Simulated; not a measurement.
**(GaSb)12/(InAs)8 zinc blende (110) superlattice on InP**

A (110) superlattice of 12 layers of GaSb and 8 of InAs (both in the zinc blende type), in-plane lattice that of InP; the cell holds Ga12Sb12In8As8.

Level of theory: PBE (plane waves to 420 eV, PAW). Scalar-relativistic, without spin–orbit coupling; with elements this heavy it can move edges by tenths of an eV. Its k-point mesh 7×5×1, Fermi–Dirac width 0.01 eV.

The period is 45.05 Å and the in-plane lattice vector comes out as 4.215 Å. The strain of bulk GaSb held on this lattice, in plane and along the normal is -4.09 and -4.17 %, then +2.89 %, the strain of bulk InAs held on this lattice, in plane and along the normal is -3.66 and -3.74 %, then +2.90 % and the PBE gap of the superlattice over the mesh and listed points off it comes out as under 0.05 eV, a closing that PBE's small gaps can cause. The band offsets comes out as not given, since the middle of a layer isn't like its bulk (the averaged potential bends, or planes rumple or pair).

```
CELL_PARAMETERS angstrom
      4.21475     0.00000     0.00000
      0.00000     5.95575     0.00000
      0.00000     0.00000    45.04695
ATOMIC_POSITIONS crystal
  Ga 0.00000 0.98136 0.99935
  Sb 0.50000 0.24173 0.00152
  Ga 0.50000 0.47995 0.05134
  Sb 0.00000 0.74128 0.04981
  Ga 0.00000 0.97900 0.10003
  Sb 0.50000 0.24042 0.10111
  Ga 0.50000 0.47949 0.15104
  Sb 0.00000 0.74104 0.15037
  Ga 0.00000 0.97901 0.20050
  Sb 0.50000 0.24058 0.20099
  Ga 0.50000 0.47914 0.25105
  Sb 0.00000 0.74072 0.25066
  Ga 0.00000 0.97914 0.30071
  Sb 0.50000 0.24072 0.30110
  Ga 0.50000 0.47901 0.35126
  Sb 0.00000 0.74058 0.35076
  Ga 0.00000 0.97949 0.40072
  Sb 0.50000 0.24104 0.40139
  Ga 0.50000 0.47900 0.45173
  Sb 0.00000 0.74042 0.45065
  Ga 0.00000 0.97995 0.50042
  Sb 0.50000 0.24128 0.50194
  Ga 0.50000 0.48136 0.55241
  Sb 0.00000 0.74173 0.55024
  In 0.00000 0.01396 0.60180
  As 0.50000 0.27631 0.60027
  In 0.50000 0.51705 0.65035
  As 0.00000 0.77841 0.65166
  In 0.00000 0.01707 0.70157
  As 0.50000 0.27874 0.70045
  In 0.50000 0.51648 0.75044
  As 0.00000 0.77826 0.75131
  In 0.00000 0.01648 0.80132
  As 0.50000 0.27826 0.80044
  In 0.50000 0.51707 0.85019
  As 0.00000 0.77874 0.85130
  In 0.00000 0.01705 0.90141
  As 0.50000 0.27841 0.90010
  In 0.50000 0.51396 0.94996
  As 0.00000 0.77631 0.95149
```
